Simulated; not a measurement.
# LiCl, point defects

Base system: a 16-atom supercell of LiCl in the rock salt structure (space group Fm-3m, No. 225; a = 5.150 Å) at its relaxed geometry.

One neutral defect a cell, atoms relaxed at fixed cell.

Calculations: PBE (PAW; 420 eV plane waves; spin-orbit coupling left out).

```json
[
 {"change": "perfect supercell", "largest displacement of a host atom from its site in the perfect cell": "–", "pressure": "0.0 GPa"},
 {"change": "I on a Cl site, symmetric start", "largest displacement of a host atom from its site in the perfect cell": "0.11 Å", "pressure": "2.7 GPa"},
 {"change": "H interstitial (started 2.01 Å from the nearest host atom)", "largest displacement of a host atom from its site in the perfect cell": "0.12 Å", "pressure": "1.1 GPa"},
 {"change": "K on a Li site", "largest displacement of a host atom from its site in the perfect cell": "0.19 Å", "pressure": "4.3 GPa"},
 {"change": "F on a Cl site", "largest displacement of a host atom from its site in the perfect cell": "0.42 Å", "pressure": "-0.5 GPa"},
 {"change": "Li on a Cl site (antisite)", "largest displacement of a host atom from its site in the perfect cell": "0.54 Å", "pressure": "1.2 GPa"}
]
```

Other magnetic orders, which the real material may have, were not ruled out. In so small a cell the defect repeats every few ångströms: this is an ordered compound, not a dilute defect. Defects with a symmetric start kept the site's symmetry and may sit on a saddle; the others started slightly shaken. Starting moments died away, wholly or in part, for I on a Cl site, K on a Li site, F on a Cl site and Li on a Cl site (antisite); another magnetic solution may exist.
